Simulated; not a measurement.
Consider a (110) superlattice of 7 layers of Sn and 7 of CdTe (both in the zinc blende type), in-plane lattice that of Sn strained by -2 %; the cell holds Sn14Cd7Te7; the substrate's cell, relaxed on its own mesh, departs from cubic by 0.1 %. Offsets are the edge of CdTe less that of Sn.

Values marked by level come from PBE (plane waves to 420 eV, PAW); r2SCAN (plane waves to 500 eV, PAW); HSE06 (plane waves to 420 eV, PAW); HSE06 with spin-orbit coupling (plane waves to 420 eV, PAW). Geometries and values that name no level are of the first. Values not marked SOC have no spin–orbit coupling. Its k-point mesh 7×5×1, Fermi–Dirac width 0.01 eV. HSE06 ran on meshes of its own (4×3×1, 4×3×4); its edges and gaps are taken over the mesh and over extra points off it, mostly where PBE has its edges.

### Question
Predict its period, gap and band alignment.

### Answer
| Quantity | Value |
|---|---|
| period | 33.35 Å |
| in-plane lattice vector | 4.616 Å |
| strain of bulk Sn held on this lattice, in plane and along the normal | -1.95 and -2.09 %, then +1.53 % |
| strain of bulk CdTe held on this lattice, in plane and along the normal | -1.35 and -1.49 %, then +1.32 % |
| PBE gap of the superlattice over the mesh and listed points off it | closed, bands overlapping by 0.2 eV |
| HSE06 gap of the superlattice over the mesh and listed points off it | under 0.05 eV |
| r2SCAN gap of the superlattice over the mesh and listed points off it | under 0.05 eV |
| HSE06+SOC gap of the superlattice over the mesh and listed points off it | 0.10 eV |
| valence offset with the HSE06 line-up | -1.13 eV |
| valence offset (HSE06+SOC) | -0.93 eV |
